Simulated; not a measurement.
Unnamed-code run on Ni (Fm-3m, 1 atom in the cell): self-consistent single point.

Level of theory: PBE, PAW files (plane waves; the unnamed code).

```xyz
1
Lattice="0.0000 1.7424 1.7424 1.7424 0.0000 1.7424 1.7424 1.7424 0.0000" Properties=species:S:1:pos:R:3 pbc="T T T"
Ni     0.0000     0.0000     0.0000
```
Moments meant for the start (each program seeds them in its own way; μB, in the order of the atoms Ni): 2.0.

Reference input (self-consistent single point, DFT, PBE, plane waves, PAW files): basis.ecutwfc = 30.9 Ry; kpoints.mp_grid.grid = 21 21 21; hamiltonian.xc = pbe; hamiltonian.pseudopotentials = {kind: paw} (an earlier, softer set of the program's PAW files); magnetization.spin_polarized = true; scf.occupations.method = fermi_dirac; scf.occupations.width = 0.0073 Ry. This run's input differs from it in these lines:

Unnamed-code input:
```diff
@@ -8,3 +8,3 @@
 basis:
-  ecutwfc: 30.9 Ry
+  ecutwfc: 40.1 Ry
 kpoints:
```

Output, abridged:

```
SCF iter   1: F=—  HF=-5839.276442 eV  |F-HF|=—  |Δ(HF+E_count)|=         —  Δρ=1.90e-1 (↑1.90e-1 ↓8.95e-2)  dr2=7.67e-1  dr2_m=1.84e0  M=0.896 μB ∫|m|=0.958 μB  β_m=0.30  ethr=3.10e-3  ⟨swp⟩=3.7  Hψ=35777  notcnv=0
Mixer restart at iter 1: flushing history
all-band conjugate gradients solve this SCF's bands
preconditioner: auto → none
   [... lines left out ...]
SCF iter   8: F=—  HF=-5839.748657 eV  |F-HF|=—  |Δ(HF+E_count)|=   2.84e-8  Δρ=4.95e-6 (↑3.94e-6 ↓4.95e-6)  dr2=4.75e-9  dr2_m=1.48e-10  M=0.612 μB ∫|m|=0.696 μB  β_m=0.99  ethr=1.63e-10  ⟨swp⟩=2.1  Hψ=12534  notcnv=0  defer=132
SCF iter   9: F=-5839.748657 eV  HF=-5839.748657 eV  |F-HF|=9.09e-13  |Δ(HF+E_count)|=   1.05e-9  Δρ=1.04e-7 (↑1.04e-7 ↓8.30e-8)  dr2=4.26e-13  dr2_m=6.67e-13  M=0.612 μB ∫|m|=0.696 μB  ethr=2.64e-11  ⟨swp⟩=2.8  Hψ=25775  notcnv=0
SCF 1 converged in 9 iterations: F = -5839.748657 eV  dr2 = 4.26e-13
Magnetization: 0.6116 μB (9.3058 up, 8.6942 down)
Absolute magnetization: 0.6969 μB (∫|ρ↑−ρ↓|, with the PAW one-centre terms)
Spin contamination: 0.0063 ħ² per cell (⟨S²⟩ above its minimum at these occupations)
Per-site moments (μB) at R_I (Å): [(0.6479901427865422, 1.0164751903438176)]
Free energy (F): -5839.748657 eV
Internal energy: -5839.697017 eV  (E = F + TS)
E sigma→0 (E₀):  -5839.722837 eV
Entropy (-TS):   -0.051640 eV (-51.640 meV/atom)
Fermi energy:    18.576691 eV
--- Forces (eV/Å), atoms counted from 1 ---
  atom   1  Ni    -0.00000000     0.00000000    -0.00000000
--- Stress (GPa, compression-positive) ---
        6.450544       0.000000       0.000000
        0.000000       6.450544       0.000000
       -0.000000       0.000000       6.450544
  P = ⅓ Tr σ = 6.4505 GPa (64.505 kbar)
  The stress holds the Pulay correction. Without it, at fixed plane waves, as pw.x and ABINIT print it: P = 6.3874 GPa
```

The run converged in 9 iterations. Against the reference run the free energy drops by 3.7 meV/atom, the pressure moves little (6.52 to 6.45 GPa) and the size of the net moment stays at 0.61 μB/atom.

The starting cell comes from a database of computed structures (which also holds hypothetical and non-ambient phases and stackings), without a prior relaxation at this level. Its lattice was rescaled by a random factor within 2.5 % of one. With one magnetic atom in the cell only a parallel order is possible. The unnamed code's pressure includes its estimate of the finite-basis (Pulay) stress.
